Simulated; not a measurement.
The reference is GaAgS₂ in the chalcopyrite structure (space group I-42d, No. 122).

```
GaAgS2
1.0
   -2.82565     2.82565     5.24939
    2.82565    -2.82565     5.24939
    2.82565     2.82565    -5.24939
Ag Ga S
2 2 4
Direct
  0.75000   0.25000   0.50000
  0.00000   0.00000   0.00000
  0.25000   0.75000   0.50000
  0.50000   0.50000   0.00000
  0.15673   0.12500   0.53173
  0.59327   0.62500   0.46827
  0.37500   0.84327   0.96827
  0.87500   0.40673   0.03173
```

Levels (PAW): PBEsol (420 eV, scalar-relativistic without spin-orbit coupling); r2SCAN (500 eV, scalar-relativistic without spin-orbit coupling); HSE06 (420 eV, scalar-relativistic without spin-orbit coupling).

One geometry, relaxed with PBEsol, under each level:

| level | band gap | lowest conduction level above the VBM at special points | pressure |
|---|---|---|---|
| PBEsol | 0.93 eV | Γ 0.93 eV; X 2.16 eV; R 2.38 eV; G 2.38 eV | 0.00 GPa |
| r2SCAN | 1.51 eV | Γ 1.51 eV; X 2.65 eV; R 2.86 eV; G 2.86 eV | 1.69 GPa |
| HSE06 | 2.18 eV | Γ 2.18 eV; X 3.40 eV; R 3.62 eV | – |

Single points use the geometry relaxed with PBEsol. Their cutoffs differ, which shifts pressures a little. Stability against distortions was not tested.
